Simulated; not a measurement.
The reference is AgCl in the rock salt structure (space group Fm-3m, No. 225; a = 5.6129 Å).

(Cell as relaxed with PBE.)

Levels (PAW, earlier PAW set): PBE (420 eV, scalar-relativistic without spin-orbit coupling); PBEsol (420 eV, scalar-relativistic without spin-orbit coupling).

Each level relaxes its own structure.

```json
[
 {"quantity": "volume per atom", "PBE": "22.10 Å³", "PBEsol": "20.22 Å³"},
 {"quantity": "lattice parameter a", "PBE": "5.613 Å", "PBEsol": "5.448 Å"},
 {"quantity": "band gap", "PBE": "0.92 eV", "PBEsol": "0.73 eV"},
 {"quantity": "gap character", "PBE": "indirect, L → Γ", "PBEsol": "indirect, L → Γ"},
 {"quantity": "electron mass", "PBE": "0.28 mₑ", "PBEsol": "0.25 mₑ"}
]
```

PBE's volume per atom lies 1.887 Å³ above PBEsol's (9.3 %); PBE's lattice parameter a lies 0.1645 Å above PBEsol's (3.0 %); PBE's band gap lies 0.198 eV above PBEsol's; the two agree on the gap character. Neither level is exact; PBEsol is the comparison here, not a measurement.

Masses are band curvatures over ±0.01 Å⁻¹ around the edge. No phonon test of stability was made.
